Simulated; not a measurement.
## TiAl with two functionals, Tl on a Al site

The reference is a 16-atom supercell of TiAl (space group P4/mmm, No. 123; a = 2.8241 Å, c = 4.0706 Å) at its relaxed geometry.

(Cell as relaxed with PBE.)

Levels (PAW, earlier PAW set): PBE (420 eV, no spin-orbit coupling); r2SCAN (500 eV, spin-orbit coupling left out).

Each level relaxes its own structure.

Perturbation: one Al atom is replaced by Tl, atoms relaxed at fixed cell, starting from a slightly rattled geometry.

```json
[
 {"quantity": "pressure", "PBE": "3.0 GPa", "r2SCAN": "3.0 GPa"},
 {"quantity": "largest displacement of a host atom from its site in the perfect cell", "PBE": "0.10 Å", "r2SCAN": "0.10 Å"}
]
```

The two agree on the pressure and largest displacement of a host atom from its site in the perfect cell. Neither level is exact; r2SCAN is the comparison here, not a measurement.

In so small a cell the defect repeats every few ångströms: this is an ordered compound, not a dilute defect. The final runs are not spin-polarised.
